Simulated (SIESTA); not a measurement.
Worked example: self-consistent single point of ZrH₂ (I4/mmm, 3 atoms in the cell) in SIESTA.

Method: SIESTA with GGA PBEsol, numerical atomic orbitals DZP, PseudoDojo PBEsol standard norm-conserving potentials (rewritten from UPF to PSML).

```
ZrH2
1.0
   -1.75300     1.75300     2.22750
    1.75300    -1.75300     2.22750
    1.75300     1.75300    -2.22750
H Zr
2 1
Direct
  0.75000   0.25000   0.50000
  0.25000   0.75000   0.50000
  0.00000   0.00000   0.00000
```

Reference input (self-consistent single point, DFT, GGA PBEsol, numerical atomic orbitals DZP, PseudoDojo PBEsol standard norm-conserving potentials (rewritten from UPF to PSML)): XC.functional = GGA; XC.authors = PBEsol; potentials = PseudoDojo PBEsol standard; PAO.BasisSize = DZP; PAO.EnergyShift = 0.01 Ry; MeshCutoff = 400 Ry; kgrid.MonkhorstPack = 9 9 9; OccupationFunction = FD; ElectronicTemperature = 1160.45 K; MaxSCFIterations = 150; SCF.Mixer.Method = Broyden; SCF.Mixer.Weight = 0.2. This run's input differs from it in these lines:

```diff
@@ -34,3 +34,3 @@
 OccupationFunction           FD
-ElectronicTemperature        1160.45 K
+ElectronicTemperature        3481.36 K
```

Log, with long lists cut:

```
        iscf     Eharris(eV)        E_KS(eV)     FreeEng(eV)     dDmax    Ef(eV) dHmax(eV)
   scf:    1    -1400.273076    -1408.367174    -1408.600635  1.815802 -4.526525  4.568968
   scf:    2    -1409.321061    -1408.868807    -1409.112024  0.078497 -4.762448  2.907571
   scf:    3    -1409.389651    -1409.214553    -1409.478204  0.129961 -5.215731  0.095205
   scf:    4    -1409.216159    -1409.215389    -1409.478382  0.003102 -5.201739  0.056499
   scf:    5    -1409.216814    -1409.216119    -1409.478555  0.004519 -5.188975  0.007415
   [... 6 lines left out ...]
   scf:   12    -1409.216057    -1409.216058    -1409.478558  0.000019 -5.189510  0.000214
   scf:   13    -1409.216056    -1409.216057    -1409.478558  0.000015 -5.189494  0.000166
   scf:   14    -1409.216056    -1409.216056    -1409.478558  0.000012 -5.189481  0.000129
   scf:   15    -1409.216055    -1409.216056    -1409.478558  0.000009 -5.189471  0.000100
SCF Convergence by DM+H criterion
max |DM_out - DM_in|         :     0.0000094711
max |H_out - H_in|      (eV) :     0.0001003960
SCF cycle converged after 15 iterations

Using DM_out to compute the final energy and forces

siesta: E_KS(eV) =            -1409.2161

siesta: E_KS - E_eggbox =     -1409.2161

siesta: Atomic forces (eV/Ang):
     1    0.000077   -0.000077   -0.000000
     2   -0.000077    0.000077   -0.000000
     3    0.000000    0.000000    0.000000
   Tot   -0.000000   -0.000000   -0.000000
   Max    0.000077
   Res    0.000051    sqrt( Sum f_i^2 / 3N )
   Max    0.000077    constrained

Stress tensor Voigt[x,y,z,yz,xz,xy] (kbar):       46.16       46.16       16.84        0.05        0.05       -0.06
(Free)E + p*V (eV/cell)    -1410.1004
Target enthalpy (eV/cell)    -1409.4786

   [... lines left out ...]
siesta: FreeEng =     -1409.478558
siesta: Cell volume =         27.380510 Ang**3
siesta:         -36.38832381        -36.38306384  kBar
   [... lines left out ...]
   3 11.610   1.884   0.204   0.200   1.914   1.912   1.914   0.325   0.347
              0.325   0.633   0.438   0.572   0.438   0.360   0.007   0.063

             -0.038   0.063   0.049

mulliken: Qtot =       14.000

Mulliken Atomic Populations:
Atom #   charge [q] valence [e]  Species
     1    -0.195022    1.195022  H
     2    -0.195022    1.195022  H
     3     0.390044   11.609956  Zr
 Total     0.000000
```

The run converged in 15 iterations. Against the reference run the free energy goes down by 37.3 meV/atom and the pressure goes from -4.56 to -3.64 GPa.

The starting cell comes from a database of published, mostly measured structures (it also holds non-ambient and calculated ones), without a prior relaxation at this level. Values carry the incompleteness of an atom-centred basis. With a pressure of about -4 GPa the cell is away from its equilibrium volume at this level.

Cost on one core of a shared machine: roughly 50 s.
